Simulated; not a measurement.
# Au: response to strain

Consider Au in the fcc (Cu type) structure (space group Fm-3m, No. 225; relaxed with 0.1 eV smearing).

```yaml
crystal:
  lattice:
    - [0.00000, 2.06226, 2.06226]
    - [2.06226, 0.00000, 2.06226]
    - [2.06226, 2.06226, 0.00000]
  atoms:
    - { symbol: Au, position: [0.00000, 0.00000, 0.00000] }
```

Cartesian axes are those of the cell as printed.

Strains are applied to the cell and any free atomic positions relax; under biaxial strain the out-of-plane vector relaxes too.

Method: r2SCAN, PAW, 500 eV (spin-orbit coupling left out).

Notes on the quantities. pressure: mean of the normal stresses, compression positive.

| variant | pressure | shortest interatomic distance | ratio −ε⊥/ε∥ |
|---|---|---|---|
| base | 0.0 GPa | 2.916 Å | – |
| biaxial strain +0.42 %, plane normal [111], relaxed out of plane | -0.2 GPa | 2.908 Å | – |
| biaxial strain +0.83 %, plane normal [111], relaxed out of plane | -0.5 GPa | 2.900 Å | 1.55 |
| biaxial strain +1.25 %, plane normal [111], relaxed out of plane | -0.7 GPa | 2.892 Å | 1.51 |
| biaxial strain +1.67 %, plane normal [111], relaxed out of plane | -1.0 GPa | 2.885 Å | 1.47 |
| biaxial strain +2.08 %, plane normal [111], relaxed out of plane | -1.2 GPa | 2.879 Å | 1.44 |
| biaxial strain +2.50 %, plane normal [111], relaxed out of plane | -1.5 GPa | 2.873 Å | 1.41 |

Whether these cells are dynamically stable was not tested.
